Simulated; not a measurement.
An input for Y-slab alone, frozen as in the stack:

Input:
```yaml
crystal:
  lattice:
    - [3.591342014, 0.0, 0.0]
    - [-1.795671007, 3.110193418, 0.0]
    - [0.0, 0.0, 33.97]
  atoms:
    - { symbol: Y, position: [0.666666667, 0.333333333, 0.485457486] }
    - { symbol: Y, position: [0.0, 0.0, 0.568678312] }
    - { symbol: Y, position: [0.666666667, 0.333333333, 0.652573793] }
    - { symbol: Y, position: [0.0, 0.0, 0.73395573] }
  symmetry: { detect: true }
basis:
  ecutwfc: 420
  ecutrho_ratio: 4
  xc_grid: 2
kpoints:
  mp_grid: { grid: [15, 15, 1] }
hamiltonian:
  xc: pbe
  dispersion: d3bj
  pseudopotentials: { kind: paw }
scf:
  n_extra_bands: 15
  occupations: { method: fermi_dirac, width: 0.05 }
output:
  forces: true
  eigenvalues: true
efield:
  axis: 3
  dipole_correction: true
```

All values below come from PBE+D3(BJ) (plane waves to 420 eV, PAW). Spin–orbit coupling is left out. Its k-point mesh 15×15×1, Fermi–Dirac width 0.05 eV. A dipole correction is on.

Q: Write the closing report of this run, without the band table and long remarks, to eight decimals at most.

A: 
```
SCF converged after 9 iterations
Free energy (F): -15394.340232 eV
Harris-Foulkes:  -15394.340232 eV  (|F-HF|=1.08e-9)
Internal energy: -15394.255230 eV  (E = F + TS)
E sigma→0 (E₀):  -15394.297731 eV
Entropy (-TS):   -0.085001 eV (-21.250 meV/atom)
Fermi energy:    1.162955 eV
Dipole field:    D = 0.000239 V/Å  (p = 0.000500 e·Å, saw-weighted, corrected)
Work function:   Φ+ = 3.2960 eV   Φ− = 3.3041 eV
Levels:          The Fermi level and band energies are counted from a zero that moves with the ramp; work functions are not
--- Per-component energies (eV) ---
  E_band       = -849.074192
  E_kinetic    = 1218.118503
  E_local      = -42890.620466  (includes V_loc(G=0)·N_el)
  E_nonlocal   = 201.280840
  E_hartree    = 20814.064599
  E_xc         = -690.647493
  E_vxc        = -792.684846  (∫ρ·V_xc dr)
  E_paw        = -11301.584700  (= ΣΔE_a)
  E_vpaw       = -213.307503  (= ΣTr[D̂ρ^β])
  E_aug_tail   = 0.000013  (compensation charges beyond the density's cutoff)
  E_efield     = 0.000000  (sawtooth field / dipole correction)
  E_vefield    = -0.000164  (∫n·V_field dr)
  E_ewald      = 17256.196582
  E_disp       = -1.063107  (pairwise vdW)
  E_smearing   = -0.085001  (= −TS)
  E_closure    = 0.000000  (closes the sum)
  Σ components = -15394.340232   (vs F -15394.340232, Δ=0.00e0)
--- Forces (eV/Å), atoms counted from 1 ---
  atom   1  Y      0.00000000    0.00000000     0.11187742
  atom   2  Y      0.00000000     0.00000000    -0.11577713
  atom   3  Y      0.00000000    0.00000000    -0.00834522
  atom   4  Y      0.00000000     0.00000000     0.01223166
  max |Σ_I F_I| component: 1.33e-5 eV/Å
```

Cost: around 19 core-seconds (rough).
